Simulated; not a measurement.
Results of HSE06+SOC (plane waves, PAW) for fluorite HgF₂.

Settings: plane-wave cutoff 460 eV, 8×8×8 k mesh, Fermi–Dirac smearing 0.01 eV, PAW data made under PBE.

Cell (measured lattice):

```cif
data_F2Hg
_chemical_formula_sum 'Hg1 F2'
_space_group_name_H-M_alt 'P 1'
_space_group_IT_number 1
_cell_length_a 3.91737
_cell_length_b 3.91737
_cell_length_c 3.91737
_cell_angle_alpha 60.000
_cell_angle_beta 60.000
_cell_angle_gamma 60.000
loop_
_space_group_symop_operation_xyz
  'x, y, z'
loop_
_atom_site_label
_atom_site_type_symbol
_atom_site_fract_x
_atom_site_fract_y
_atom_site_fract_z
_atom_site_occupancy
Hg1 Hg 0.00000 0.00000 0.00000 1
F1 F 0.25000 0.25000 0.25000 1
F2 F 0.75000 0.75000 0.75000 1
```

### Question
Give the computed band gap.

### Answer

* **band gap**: 2.46 eV (on the SCF k mesh) (direct)

Note: cell and atoms aren't relaxed at this level (pressure 1.2 GPa).

The result took about 8 core-minutes (a rough figure).

The program is a code for electronic structure.
